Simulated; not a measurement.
```
CELL_PARAMETERS angstrom
      3.86904     0.00000     0.00000
      0.00000     5.46735     0.00000
      0.00000     0.00000    27.96696
ATOMIC_POSITIONS crystal
  Al 0.00000 0.02536 0.00324
  P  0.50000 0.26971 0.99762
  Al 0.50000 0.51175 0.06852
  P  0.00000 0.76306 0.07041
  Al 0.00000 0.01363 0.13986
  P  0.50000 0.26554 0.13916
  Al 0.50000 0.51307 0.20946
  P  0.00000 0.76453 0.20946
  Al 0.00000 0.01363 0.27906
  P  0.50000 0.26554 0.27976
  Al 0.50000 0.51175 0.35041
  P  0.00000 0.76306 0.34852
  Al 0.00000 0.02536 0.41569
  P  0.50000 0.26971 0.42131
  Be 0.50000 0.47300 0.48687
  Te 0.00000 0.73516 0.49251
  Be 0.00000 0.98290 0.56453
  Te 0.50000 0.24017 0.56273
  Be 0.50000 0.48131 0.63614
  Te 0.00000 0.73891 0.63683
  Be 0.00000 0.98199 0.70946
  Te 0.50000 0.23942 0.70946
  Be 0.50000 0.48131 0.78279
  Te 0.00000 0.73891 0.78210
  Be 0.00000 0.98290 0.85439
  Te 0.50000 0.24017 0.85620
  Be 0.50000 0.47300 0.93205
  Te 0.00000 0.73516 0.92642
```

Values marked by level come from PBE (plane waves to 420 eV, PAW); HSE06 (plane waves to 420 eV, PAW). Geometries and values that name no level are of the first. Spin–orbit coupling is left out; with elements this heavy it can move edges by tenths of an eV. Its k-point mesh 6×5×1, Fermi–Dirac width 0.01 eV. HSE06 ran on meshes of its own (5×4×5); its edges and gaps are taken over the mesh and over extra points off it, mostly where PBE has its edges.

Task: This cell holds two materials in layers. Name them, and give its gap and band alignment.

Result: A (110) superlattice of 7 layers of AlP and 7 of BeTe (both in the zinc blende type), in-plane lattice that of Si; the cell holds Al7P7Be7Te7. Offsets are the edge of BeTe less that of AlP.
```
Item                                                                                               Value
-----------------------------------------------------------------------  -------------------------------
strain of bulk AlP held on this lattice, in plane and along the normal   -0.66 and -0.74 %, then +0.45 %
strain of bulk BeTe held on this lattice, in plane and along the normal  -3.39 and -3.47 %, then +1.89 %
PBE gap of the superlattice over the mesh and listed points off it                               1.05 eV
valence offset, BeTe less AlP (PBE)                                                             +0.73 eV
conduction offset, BeTe less AlP (PBE)                                                          +0.62 eV
alignment (PBE)                                                                      type II (staggered)
valence offset, BeTe less AlP (HSE06 edges on the PBE line-up)                                  +0.77 eV
conduction offset, BeTe less AlP (HSE06 edges on the PBE line-up)                               +0.61 eV
alignment (HSE06 edges on the PBE line-up)                                           type II (staggered)
```
